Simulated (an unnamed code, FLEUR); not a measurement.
A FLEUR input for a self-consistent single point of Fe5Co3 (Im-3m, 8 atoms in the cell) (DFT, LDA (Perdew-Zunger), all-electron FLAPW (FLEUR), scalar-relativistic valence):

Input of the input generator:

```
Fe5Co3
&input film=f /
-5.2362610160 5.2362610160 5.2362610160
5.2362610160 -5.2362610160 5.2362610160
5.2362610160 5.2362610160 -5.2362610160
1.0
1.0 1.0 1.0

8
26 0.0000000000 0.0000000000 0.0000000000 : 4.00
26 0.0000000000 0.0000000000 0.5000000000 : 4.00
26 0.0000000000 0.5000000000 0.0000000000 : 4.00
26 0.5000000000 0.5000000000 0.5000000000 : 4.00
26 0.5000000000 0.0000000000 0.0000000000 : 4.00
27 0.0000000000 0.5000000000 0.5000000000 : 3.00
27 0.5000000000 0.0000000000 0.5000000000 : 3.00
27 0.5000000000 0.5000000000 0.0000000000 : 3.00

&comp jspins=2 /
&exco xctyp='pz' /
&kpt div1=4 div2=4 div3=4 gamma=t /
&end /
```

```xml
<?xml version="1.0" encoding="UTF-8" standalone="no"?>
<fleurInput fleurInputVersion="0.39">
   <comment>
      Fe5Co3                                                                                              
   </comment>
   <calculationSetup>
      <cutoffs Kmax="3.8" Gmax="15.2" GmaxXC="15.2" numbands="0"/>
      <scfLoop itmax="60" minDistance="0.00001" maxIterBroyd="99" imix="Anderson" alpha="0.05" precondParam="0.0" spinf="2.0"/>
      <coreElectrons ctail="T" frcor="F" kcrel="0" coretail_lmax="0"/>
      <xcFunctional name="pz" relativisticCorrections="F"/>
      <magnetism jspins="2"/>
      <soc l_soc="F" theta="0.0" phi="0.0" spav="F"/>
      <expertModes spex="0" secvar="F"/>
      <geometryOptimization l_f="T" forcealpha="1.0" forcemix="BFGS" epsdisp="0.00001" epsforce="0.00001"/>
      <ldaU l_linMix="F" mixParam="0.05" spinf="1.0"/>
   </calculationSetup>
   <cell>
      <bzIntegration valenceElectrons="125.0" mode="hist" fermiSmearingEnergy="0.00367493">
         <kPointListSelection listName="default-1"/>
         <!-- k-points included here -->
         <xi:include xmlns:xi="http://www.w3.org/2001/XInclude" href="kpts.xml"> </xi:include>
      </bzIntegration>
      <!-- symmetry operations included here -->
      <xi:include xmlns:xi="http://www.w3.org/2001/XInclude" href="sym.xml"> </xi:include>
      <bulkLattice scale="1.0">
         <bravaisMatrix>
            <row-1>   -5.2362610160000003     5.2362610160000003     5.2362610160000003</row-1>
            <row-2>    5.2362610160000003    -5.2362610160000003     5.2362610160000003</row-2>
            <row-3>    5.2362610160000003     5.2362610160000003    -5.2362610160000003</row-3>
         </bravaisMatrix>
      </bulkLattice>
   </cell>
   <atomSpecies>
      <species name="Iron (Fe) 4.000" element="Fe" atomicNumber="26">
         <mtSphere radius="2.12" gridPoints="731" logIncrement="0.017"/>
         <atomicCutoffs lmax="8" lnonsphr="6"/>
         <electronConfig flipSpins="F">
            <coreConfig>(1s1/2) (2s1/2) (2p1/2) (2p3/2)</coreConfig>
            <valenceConfig>(3s1/2) (3p1/2) (3p3/2) (4s1/2) (3d3/2) (3d5/2)</valenceConfig>
            <stateOccupation state="(3d3/2)" spinUp="2.0" spinDown="0.4"/>
            <stateOccupation state="(3d5/2)" spinUp="3.0" spinDown="0.6"/>
         </electronConfig>
         <energyParameters s="4" p="4" d="3" f="4"/>
         <lo type="SCLO" l="0" n="3" eDeriv="0"/>
         <lo type="SCLO" l="1" n="3" eDeriv="0"/>
      </species>
      <species name="Cobalt (Co3.000" element="Co" atomicNumber="27">
         <mtSphere radius="2.12" gridPoints="731" logIncrement="0.017"/>
         <atomicCutoffs lmax="8" lnonsphr="6"/>
         <electronConfig flipSpins="F">
            <coreConfig>(1s1/2) (2s1/2) (2p1/2) (2p3/2) (3s1/2)</coreConfig>
            <valenceConfig>(3p1/2) (3p3/2) (4s1/2) (3d3/2) (3d5/2)</valenceConfig>
            <stateOccupation state="(3d3/2)" spinUp="2.0" spinDown="0.8"/>
            <stateOccupation state="(3d5/2)" spinUp="3.0" spinDown="1.2"/>
         </electronConfig>
         <energyParameters s="4" p="4" d="3" f="4"/>
         <lo type="SCLO" l="1" n="3" eDeriv="0"/>
      </species>
   </atomSpecies>
   <atomGroups>
      <atomGroup species="Iron (Fe) 4.000">
         <relPos label="                   1">.0000000000 .0000000000 .0000000000</relPos>
         <force calculate="T" relaxXYZ="TTT"/>
      </atomGroup>
      <atomGroup species="Iron (Fe) 4.000">
         <relPos label="                   2">.0000000000 .0000000000 1.000/2.000</relPos>
         <relPos label="                   3">.0000000000 1.000/2.000 .0000000000</relPos>
         <relPos label="                   4">1.000/2.000 1.000/2.000 1.000/2.000</relPos>
         <relPos label="                   5">1.000/2.000 .0000000000 .0000000000</relPos>
         <force calculate="T" relaxXYZ="TTT"/>
      </atomGroup>
      <atomGroup species="Cobalt (Co3.000">
         <relPos label="                   6">.0000000000 1.000/2.000 1.000/2.000</relPos>
         <relPos label="                   7">1.000/2.000 .0000000000 1.000/2.000</relPos>
         <relPos label="                   8">1.000/2.000 1.000/2.000 .0000000000</relPos>
         <force calculate="T" relaxXYZ="TTT"/>
      </atomGroup>
   </atomGroups>
   <output dos="F" band="F" slice="F">
      <checks vchk="F" cdinf="F"/>
      <bandDOS minEnergy="-.5*Htr" maxEnergy="0.5*Htr" sigma="0.015" storeEVData="T"/>
      <vacuumDOS vacdos="F" integ="F" star="F" nstars="0" locx1="0.0" locy1="0.0" locx2="0.0" locy2="0.0" nstm="0" tworkf="0.0"/>
      <unfoldingBand unfoldBand="F" supercellX="1" supercellY="1" supercellZ="1"/>
      <plotting iplot="0" polar="F">
         <plot TwoD="T" vec1="  1.0  0.0  0.0" vec2="  0.0  1.0  0.0" vec3="  0.0  0.0  1.0" zero="  0.0  0.0  0.0" file="plot"/>
      </plotting>
      <chargeDensitySlicing numkpt="0" minEigenval="0.0" maxEigenval="0.0" nnne="0" pallst="F"/>
      <specialOutput eonly="F"/>
      <magneticCircularDichroism mcd="F" energyLo="-10.0" energyUp="0.0"/>
   </output>
  <!-- We include the file relax.xml here to enable relaxations (see documentation) -->
  <xi:include xmlns:xi="http://www.w3.org/2001/XInclude" href="relax.xml"> <xi:fallback/> </xi:include>
</fleurInput>
```

**Question.** Translate this input to the unnamed code.

**Answer.** This is the input that was run; spellings and numerical settings could be chosen otherwise.

Unnamed-code input:
```yaml
crystal:
  lattice:
    - [-2.77091000, 2.77091000, 2.77091000]
    - [2.77091000, -2.77091000, 2.77091000]
    - [2.77091000, 2.77091000, -2.77091000]
  atoms:
    - { symbol: Fe, position: [0.00000000, 0.00000000, 0.00000000], spin: 4.0 }
    - { symbol: Fe, position: [0.00000000, 0.00000000, 0.50000000], spin: 4.0 }
    - { symbol: Fe, position: [0.00000000, 0.50000000, 0.00000000], spin: 4.0 }
    - { symbol: Fe, position: [0.50000000, 0.50000000, 0.50000000], spin: 4.0 }
    - { symbol: Fe, position: [0.50000000, 0.00000000, 0.00000000], spin: 4.0 }
    - { symbol: Co, position: [0.00000000, 0.50000000, 0.50000000], spin: 3.0 }
    - { symbol: Co, position: [0.50000000, 0.00000000, 0.50000000], spin: 3.0 }
    - { symbol: Co, position: [0.50000000, 0.50000000, 0.00000000], spin: 3.0 }
kpoints:
  mp_grid: { grid: [4, 4, 4] }
hamiltonian:
  xc: lda
  pseudopotentials: { paw: { folder: ./paw }, kind: paw }
magnetization:
  spin_polarized: true
scf:
  occupations: { method: fermi_dirac, width: 0.1 }
output:
  forces: true
  eigenvalues: true
  stress: true
```

Basis settings and potentials, where a program has them, do not carry over. This input uses DFT, LDA (PW92), plane waves, PAW files made with PBE. LDA parametrisations can differ slightly between programs. Both were run: size of the net moment 2.16 μB/atom in FLEUR and 2.20 in the unnamed code.

On FLEUR: the starting cell comes from a database of computed structures (which also holds hypothetical and non-ambient phases and stackings), without a prior relaxation at this level. The magnetic order is the one reached from the typed start; others were not searched systematically. Values depend on the basis (sphere radii, cutoffs, local orbitals), which need not be converged.

On the unnamed code: the starting cell comes from a database of computed structures (which also holds hypothetical and non-ambient phases and stackings), without a prior relaxation at this level. The magnetic order is the one reached from the typed start; others were not searched systematically.
